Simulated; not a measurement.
Starting structure for O on the (0001) surface of wurtzite GaN (2x2 Ga adatom at T4; a constructed slab, bottom: 3 H on 4 bottom sites), one in a cell of 36 Å², started at the site 'over Ga at depth 1.7 Å'.

Host crystal: wurtzite GaN, with a band gap (PBE, scalar-relativistic without spin-orbit coupling).

```xyz
45
Lattice="6.4370 0.0000 0.0000 -3.2185 5.5746 0.0000 0.0000 0.0000 33.0000" Properties=species:S:1:pos:R:3 pbc="T T T"
N      1.6122     0.9274    10.6611
N      4.8248     0.9274    10.6603
N      0.0000     3.7198    10.6603
N      3.2184     3.7164    10.5875
Ga    -0.0003     1.8583    11.2864
Ga     3.2187     1.9411    11.2487
Ga    -1.6809     4.6038    11.2487
Ga     1.6808     4.6041    11.2498
N      0.0000     1.8582    13.2295
N      3.2185     1.8582    13.2295
N     -1.6092     4.6455    13.2295
N      1.6092     4.6455    13.2295
Ga     1.6092     0.9291    13.8758
Ga     4.8277     0.9291    13.8758
Ga     0.0000     3.7164    13.8758
Ga     3.2185     3.7164    13.8758
N      1.6071     0.9303    15.8424
N      4.8298     0.9255    15.8438
N      0.0042     3.7164    15.8438
N      3.2142     3.7188    15.8457
Ga    -0.0022     1.8595    16.4980
Ga     3.2206     1.8598    16.4923
Ga    -1.6096     4.6428    16.4923
Ga     1.6095     4.6453    16.5162
N     -0.0048     1.8610    18.4567
N      3.2233     1.8605    18.4533
N     -1.6088     4.6402    18.4533
N      1.6089     4.6456    18.5089
Ga     1.6097     0.9288    19.1122
Ga     4.8272     0.9585    19.1310
Ga    -0.0257     3.7021    19.1310
Ga     3.2442     3.7015    19.1292
N      1.6096     0.9289    21.0027
N      4.8278     0.9568    21.1295
N     -0.0240     3.7025    21.1295
N      3.2430     3.7022    21.1283
Ga     0.0255     1.8435    21.8924
Ga     3.1932     1.8435    21.8923
Ga    -1.6092     4.6747    21.8923
Ga     1.6097     4.6452    21.4372
H      1.5964     0.9365     9.6352
H      4.8405     0.9363     9.6345
H      0.0001     3.7017     9.6345
Ga     1.6093     0.9291    23.5817
O      0.0255     1.8435    24.3618
```

Calculation: PBE (plane waves to 420 eV, PAW).

Model: 45-atom slab, 13.9 Å thick at the start with caps and adatoms under the adsorbate (thin: gaps and levels are the slab's own), 4x4x1 mesh, Fermi-Dirac 0.01 eV, dipole correction, 23 atoms held, the rest relaxed; held to the start's symmetry, so lower structures may exist; spin-polarised, no spin-orbit, no U, no dispersion correction. Held atoms (counted from 1): 1, 2, 3, 4, 5, 6, 7, 8, 9, 10, 11, 12, 13, 14, 15, 16, 17, 18, 19, 20, 41, 42, 43.

Problem. Which atoms move most when this structure relaxes, how far, and what energy is gained?

Solution. the energy falls by 2.04 eV. The run ends with a moment of 0.0 μB a cell, a value that depends on the mesh. At the end it is bonded to 2 Ga. In PBE it is, or lies within 0.03 eV of, the lowest of the starts that converged. Moves over a fifth of the largest (Å, atoms counted from 1):

| atom | Δx | Δy | Δz |
|---|---|---|---|
| O45 | 0.20 | -0.12 | -0.74 |
| Ga44 | 0.22 | -0.13 | 0.11 |

Path of the relaxation:

```csv
step,E − E_final (eV)
1,2.043
2,1.142
3,0.474
4,0.117
5,0.018
6,0.002
7,0.000
8,0.000
```
